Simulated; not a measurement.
1T (CdI2-type) MgBr₂, treated with PBE0 (PAW).

Settings: plane-wave cutoff 500 eV, 6×6×4 k mesh (along the axes of the cell as run), gaussian smearing 0.02 eV, scalar-relativistic PAW data made under PBE.

Cell (relaxed with r²SCAN):

```cif
data_Br2Mg
_chemical_formula_sum 'Mg1 Br2'
_space_group_name_H-M_alt 'P-3m1'
_space_group_IT_number 164
_space_group_name_Hall '-P 3 2"'
_cell_length_a 3.85224
_cell_length_b 3.85224
_cell_length_c 6.52678
_cell_angle_alpha 90.000
_cell_angle_beta 90.000
_cell_angle_gamma 120.000
loop_
_atom_site_label
_atom_site_type_symbol
_atom_site_symmetry_multiplicity
_atom_site_Wyckoff_symbol
_atom_site_fract_x
_atom_site_fract_y
_atom_site_fract_z
_atom_site_occupancy
Mg1 Mg 1 a 0.00000 0.00000 0.00000 1
Br1 Br 2 d 0.33333 0.66667 0.22931 1
```

Predict the band gap.


band gap: 6.37 eV (on the SCF k mesh)

Note: the cell comes from a level without a dispersion term, which matters for the spacing of layers, chains or molecules; cell and atoms aren't relaxed at this level (largest force component 0.06 eV/Å); the cell has widely spaced layers and the level no dispersion term, so their spacing and the moduli can rest on weak binding.

Spin–orbit coupling is not included.

The computed numbers hold no vibrational or temperature effects.
